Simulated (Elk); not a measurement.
# Input and output of a self-consistent single point for Ge (R-3m, 2 atoms in the cell) (Elk)

Level of theory: Elk with PBE, all-electron FP-LAPW, Elk's shipped species files, default APW+lo basis.

This input was run:

```
tasks
  0

xctype
  20

rgkmax
  7.0

rmtscf
  0.89

stype
  3

swidth
  0.000367493

scale
  1.889726125

avec
    0.0000000000    2.8431450000    2.8431450000
    2.8431450000    0.0000000000    2.8431450000
    2.8431450000    2.8431450000    0.0000000000

atoms
  1   : nspecies
  'Ge.in'   : spfname
  2   : natoms; atposl, bfcmt below
  0.0050770000  0.0050770000  0.0050770000    0.0 0.0 0.0
  0.2500000000  0.2500000000  0.2500000000    0.0 0.0 0.0

ngridk
  5 5 5
```

The program printed (abridged):

```
│ Elk code version 10.2.4 │

All units are atomic (Hartree, Bohr, etc.)

│ Ground-state run starting from atomic densities │

Lattice vectors :
   0.000000000       5.372765384       5.372765384
   5.372765384       0.000000000       5.372765384
   5.372765384       5.372765384       0.000000000

Unit cell volume      :    310.1870230
Brillouin zone volume :   0.7996795322

Muffin-tin inner radius fraction :   0.1000000000E-01

Nuclei treated as point charges

Species :    1 (Ge)
 parameters loaded from : Ge.in
 name : germanium
 nuclear charge    :   -32.00000000
 electronic charge :    32.00000000
 atomic mass :    132414.6195
 muffin-tin radius :    2.136000000
 number of radial points in muffin-tin :    497
 atomic positions (lattice), magnetic fields (Cartesian) :
   1 :   0.37753850  0.37753850  0.37753850    0.00000000  0.00000000  0.00000000
   2 :  -0.37753850 -0.37753850 -0.37753850    0.00000000  0.00000000  0.00000000

Total number of atoms per unit cell :    2

Spin treatment :
 spin-unpolarised

Number of Bravais lattice symmetries :   48
Number of crystal symmetries         :   12
Crystal has inversion symmetry
Real symmetric eigensolver will be used

k-point grid :      5     5     5
k-point offset :    0.000000000       0.000000000       0.000000000
k-point set is reduced with full crystal symmetry group
Total number of k-points :       19

Muffin-tin radius times maximum |G+k| :    7.000000000
 using average radius
Maximum |G+k| for APW functions       :    3.277153558
Maximum (1/2)|G+k|²                   :    5.369867722
Maximum |G| for potential and density :    12.00000000
 potential will be trimmed for |G| > 2 gkmax
Constant for pseudocharge density :    6
Radial integration step length :    4

G-vector grid sizes :     30    30    30
Number of G-vectors :     9185

Maximum angular momentum used for
 APW functions                      :    8
 outer part of muffin-tin           :    6
 inner part of muffin-tin           :    1

Total nuclear charge    :   -64.00000000
Total core charge       :    36.00000000
Total valence charge    :    28.00000000
Total excess charge     :    0.000000000
Total electronic charge :    64.00000000

Effective Wigner radius, rₛ :    1.049828472

Number of empty states         :    8
Total number of valence states :   22
Total number of core states    :   36

Total number of local-orbitals :   30

Exchange-correlation functional :     20     0     0
 Perdew-Burke-Ernzerhof, Phys. Rev. Lett. 77, 3865 (1996)
 gradient requirement :    1
 generalised gradient approximation (GGA)

Smearing type :    3
 Fermi-Dirac
Smearing width :   0.3674930000E-03
Effective electronic temperature (K) :    116.0451112

Mixing type :    3
 Broyden mixing, J. Phys. A: Math. Gen. 17, L317 (1984)

Kohn-Sham potential initialised from atomic data

│ Self-consistent loop started │
│ Loop number : 1 │
 total energy                :     -4202.42886439
│ Loop number : 2 │
 total energy                :     -4202.40878337
RMS change in Kohn-Sham potential (target) :   0.1692173984     (  0.1000000000E-05)
Absolute change in total energy (target)   :   0.2008101500E-01 (  0.1000000000E-03)
│ Loop number : 3 │
 total energy                :     -4201.30150296
RMS change in Kohn-Sham potential (target) :   0.1256676470     (  0.1000000000E-05)
Absolute change in total energy (target)   :    1.112300667     (  0.1000000000E-03)
│ Loop number : 4 │
 total energy                :     -4199.40855655
RMS change in Kohn-Sham potential (target) :   0.4737482688E-01 (  0.1000000000E-05)
Absolute change in total energy (target)   :    2.171021579     (  0.1000000000E-03)
│ Loop number : 5 │
 total energy                :     -4198.59275047
RMS change in Kohn-Sham potential (target) :   0.1228295505E-01 (  0.1000000000E-05)
Absolute change in total energy (target)   :    1.358561471     (  0.1000000000E-03)
│ Loop number : 6 │
 total energy                :     -4198.36848364
RMS change in Kohn-Sham potential (target) :   0.2316246102E-02 (  0.1000000000E-05)
Absolute change in total energy (target)   :   0.5639071999     (  0.1000000000E-03)
│ Loop number : 7 │
 total energy                :     -4198.32295640
RMS change in Kohn-Sham potential (target) :   0.4053103483E-03 (  0.1000000000E-05)
Absolute change in total energy (target)   :   0.1865040427     (  0.1000000000E-03)
│ Loop number : 8 │
 total energy                :     -4198.32818092
RMS change in Kohn-Sham potential (target) :   0.1104495206E-03 (  0.1000000000E-05)
Absolute change in total energy (target)   :   0.4140149130E-01 (  0.1000000000E-03)
│ Loop number : 9 │
 total energy                :     -4198.32820033
RMS change in Kohn-Sham potential (target) :   0.2085620626E-04 (  0.1000000000E-05)
Absolute change in total energy (target)   :   0.1033096345E-01 (  0.1000000000E-03)
│ Loop number : 10 │
 total energy                :     -4198.32776585
RMS change in Kohn-Sham potential (target) :   0.9112471989E-05 (  0.1000000000E-05)
Absolute change in total energy (target)   :   0.3017214316E-02 (  0.1000000000E-03)
│ Loop number : 11 │
 total energy                :     -4198.32728571
RMS change in Kohn-Sham potential (target) :   0.5912714020E-06 (  0.1000000000E-05)
Absolute change in total energy (target)   :   0.1234440837E-02 (  0.1000000000E-03)
│ Loop number : 12 │
 total energy                :     -4198.32731932
RMS change in Kohn-Sham potential (target) :   0.2505310508E-06 (  0.1000000000E-05)
Absolute change in total energy (target)   :   0.2750069189E-03 (  0.1000000000E-03)
│ Loop number : 13 │
 total energy                :     -4198.32734715
RMS change in Kohn-Sham potential (target) :   0.6694503610E-07 (  0.1000000000E-05)
Absolute change in total energy (target)   :   0.4091695610E-04 (  0.1000000000E-03)
Convergence targets achieved

│ Loop number : 14 │

Energies :
 Fermi                       :     0.204854062014
 sum of eigenvalues          :     -2417.40612785
 electron kinetic            :      4286.74517700
 core electron kinetic       :      3972.23237506
 Coulomb                     :     -8325.39767072
 Coulomb potential           :     -6496.58391095
 nuclear-nuclear             :     -443.653977659
 electron-nuclear            :     -9266.90347517
 Hartree                     :      1385.15978211
 Madelung                    :     -5077.10571524
 xc potential                :     -207.567393907
 exchange                    :     -156.588448411
 correlation                 :     -3.08639582108
 electron entropic           :    -0.105233775176E-04
 total energy                :     -4198.32734847

Density of states at Fermi energy :    24.92590287
 (states/Hartree/unit cell)

Estimated indirect band gap :   0.8912878367E-02
 from k-point      1 to k-point      1
Estimated direct band gap   :   0.8912878367E-02
 at k-point      1

Charges :
 core                        :    36.00000000
 valence                     :    28.00000000
 interstitial                :    4.171599924
 muffin-tins (core leakage)
  species :    1 (Ge)
   atom    1                 :    29.91420004     (  0.1501292219E-02)
   atom    2                 :    29.91420004     (  0.1501292219E-02)
 total in muffin-tins        :    59.82840008
 total calculated charge     :    63.98616780
 total charge                :    64.00000000
 error                       :   0.1383219745E-01

│ Self-consistent loop stopped │
```

The run converged in 14 iterations. The count includes the last loop, which Elk runs after its targets are met.

The starting cell has typed, rounded lattice constants, without a prior relaxation at this level. Its lattice was rescaled by up to half a per cent. One atom was moved a little off its site on purpose. Values depend on the basis (sphere radii, cutoffs, local orbitals), which need not be converged. The log's line on a gap gives a spacing of levels on this mesh, which the program prints for metals too.
